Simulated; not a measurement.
A user runs the unnamed code on Cd (P-1, 2 atoms in the cell) and asks whether the run is sound. The aim is a self-consistent single point with DFT, PBEsol, plane waves, PAW files made with PBE.

Cell that was meant: a = 2.9585 Å, b = 2.9585 Å, c = 5.8859 Å, α = 90.00°, β = 90.00°, γ = 120.00°.

Part of the input:

Unnamed-code input:
```yaml
  atoms:
    - { symbol: Cd, position: [0.335446, 0.664838, 0.251209] }
    - { symbol: Cd, position: [0.664554, 0.335162, 0.748791] }
basis:
  ecutwfc: 105.0
kpoints:
  mp_grid: { grid: [13, 13, 6] }
hamiltonian:
  xc: pbesol
  pseudopotentials: { paw: { folder: ./paw }, kind: paw }
scf:
  occupations: { method: cold, width: 0.136 }
output:
  forces: true
  eigenvalues: true
```

Output, abridged:

```
   [... lines left out ...]
Space group: P-1 (ITA 2), of the structure as read, at distance tolerance 3.5e-5 Å
k-points: 508 of 1014
PAW frozen core: Cd, regenerated for the run's functional, and the local potential with it
Initial density: superposition of atomic densities (chi_scale 0.1, normalization cell)
Initial wavefunctions: pseudopotential atomic-orbital guess
Eigensolver: davidson
Functional: x = pbesol(κ = 0.804, μ = 0.12345679012345678), c = pbesol(β = 0.046)
SCF iter   1: F=—  HF=-16087.101494 eV  |F-HF|=—  |Δ(HF+E_count)|=         —  Δρ=1.04e0  dr2=3.67e2  ethr=3.10e-3  ⟨swp⟩=2.9  Hψ=37918  notcnv=0
all-band conjugate gradients solve this SCF's bands
preconditioner: auto → Kerker (q_TF=auto, 2.679 Å⁻¹)
SCF iter   2: F=—  HF=-15965.143982 eV  |F-HF|=—  |Δ(HF+E_count)|=    1.22e2  S|Δr|=    0.00e0  Δρ=6.68e-1  dr2=1.54e2  ethr=3.10e-3  ⟨swp⟩=3.0  Hψ=34789  notcnv=0  defer=33
   [... lines left out ...]
SCF iter  10: F=—  HF=-15865.643582 eV  |F-HF|=—  |Δ(HF+E_count)|=   6.78e-7  S|Δr|=    0.00e0  Δρ=6.97e-5  dr2=1.84e-6  ethr=9.85e-9  ⟨swp⟩=1.0  Hψ=12260  notcnv=0
SCF iter  11: F=—  HF=-15865.643583 eV  |F-HF|=—  |Δ(HF+E_count)|=   4.87e-7  S|Δr|=    0.00e0  Δρ=2.26e-5  dr2=2.05e-7  ethr=4.59e-9  ⟨swp⟩=1.8  Hψ=16758  notcnv=0
SCF iter  12: F=-15865.643583 eV  HF=-15865.643583 eV  |F-HF|=6.35e-10  |Δ(HF+E_count)|=   4.00e-8  S|Δr|=    0.00e0  Δρ=2.36e-6  dr2=3.62e-9  ethr=2.50e-10  ⟨swp⟩=3.8  Hψ=36147  notcnv=0
SCF 1 converged in 12 iterations: F = -15865.643583 eV  dr2 = 3.62e-9
Stability not checked (fill_not_monotonic)
Free energy (F): -15865.643583 eV
Internal energy: -15865.641777 eV  (E = F + TS)
E sigma→0 (E₀):  -15865.642981 eV
Entropy (-TS):   -0.001806 eV (-0.903 meV/atom)
Fermi energy:    16.551707 eV
--- Forces (eV/Å), atoms counted from 1 ---
  atom   1  Cd    -0.03526458     0.01836132    -0.17566702
  atom   2  Cd     0.03526458    -0.01836132     0.17566702
--- Stress (GPa, compression-positive) ---
       84.394013      -0.202300       0.047407
       -0.202300      84.177063      -0.024916
        0.047407      -0.024916     -51.562815
  P = ⅓ Tr σ = 39.0028 GPa (390.028 kbar)
  The stress holds the Pulay correction. Without it, at fixed plane waves, as pw.x and ABINIT print it: P = -4118.8892 GPa
```

Is this run sound? If not, what is wrong?

The run is not sound. The fault is a basis or grid far too coarse for these potentials. Far below the cutoff that the potentials were made for, the basis cannot represent the orbitals near the nuclei, and energies, forces and above all the stress go wrong. To fix it, restore the cutoff that the potentials need and check convergence. The run converged in 12 iterations without an error; against the sound input the free energy goes up by 251 eV/atom, the pressure goes from -2.20 to 39.00 GPa and the largest force goes from 0.017 to 0.180 eV/Å. At a fixed set of plane waves, without the program's Pulay estimate, the pressure is -4118.89 GPa against -2.23 GPa.

An input that runs soundly differs in these lines (not the only fix; some lines may just follow from the change or write a value another way):
```diff
-basis:
-  ecutwfc: 105.0
-  occupations: { method: cold, width: 0.136 }
+  occupations: { method: cold, width: 0.01 Ry }
```

With that input, the run converged in 7 iterations: free energy E − TS (on the zero of these files) -16368.2318 eV; Fermi level (on the code's own zero) 13.74 eV; pressure -2.20 GPa; largest force (vector length) 0.017 eV/Å (DFT, PBEsol, plane waves, PAW files made with PBE).

On the sound input: the starting cell comes from a database of computed structures (which also holds hypothetical and non-ambient phases and stackings), without a prior relaxation at this level. Its atoms were displaced at random from the sites of space group no. 194. The unnamed code's pressure includes its estimate of the finite-basis (Pulay) stress.
